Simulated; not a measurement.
Start of a relaxation of rock salt SrO, (001) cell, strained to BaO (held in plane at the lattice of BaO):

```xyz
4
Lattice="3.9412 0.0000 0.0000 0.0000 3.9412 0.0000 0.0000 0.0000 4.8812" Properties=species:S:1:pos:R:3 pbc="T T T"
Sr     0.0000     0.0000     0.0000
O      1.9706     1.9706     0.0000
Sr     1.9706     1.9706     2.4406
O      0.0000     0.0000     2.4406
```

Calculation: PBE (plane waves to 420 eV, PAW). Scalar-relativistic, without spin–orbit coupling. Its k-point mesh 8×8×6, Fermi–Dirac width 0.01 eV.

Held fixed: cell quantities a, b, angles; free forces relaxed under 0.01 eV/Å.

### Question
What does it relax into, and how much energy is released?

### Answer
The energy falls by 0.036 eV, and the end has space group I4/mmm, which the start had and the run cannot lower.

```xyz
4
Lattice="3.9412 0.0000 0.0000 0.0000 3.9412 0.0000 0.0000 0.0000 5.0112" Properties=species:S:1:pos:R:3 pbc="T T T"
Sr     0.0000     0.0000     0.0000
O      1.9706     1.9706     0.0000
Sr     1.9706     1.9706     2.5056
O      0.0000     0.0000     2.5056
```
